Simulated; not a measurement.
**How the cohesive energy of fluorite HfO2 (high-temperature phase) moves with the method**

No measured value is used here.

| level (code) | value (eV/atom) | cell (Å³/atom) |
|---|---|---|
| LDA | 8.86 | 10.42 |
| BLYP | 7.22 | 11.33 |
| PBE | 7.59 | 11.04 |
| PBEsol-D3(BJ) | 8.34 | 10.55 |
| rVV10 | 7.79 | 11.18 |
| r²SCAN | 7.74 | 10.79 |
| LC-ωPBE | 7.71 | 10.75 |
| r²SCAN0 | 7.48 | 10.65 |
| r²SCANh | 7.63 | 10.73 |
| Hartree–Fock | 5.52 | 11.00 |

Free atoms are spin-polarised, in the lowest state found; at levels without +SOC their spin–orbit coupling is left out.  Density-functional levels without +SOC have no spin–orbit coupling, which shifts binding energies of heavy elements. LDA, BLYP, PBE, PBEsol-D3(BJ), rVV10, r²SCAN, LC-ωPBE, r²SCAN0, r²SCANh, Hartree–Fock: symmetry holds this phase in the static calculation, where it need not be a minimum. LC-ωPBE, r²SCAN0, r²SCANh, Hartree–Fock: the free atom's electronic state is in doubt. Each level is taken at its own relaxed cell. Cutoffs and k meshes differ between the levels. The program's density-functional and Hartree–Fock values are scalar-relativistic unless marked +SOC, with PAW data made under PBE.

The program is a code for electronic structure.
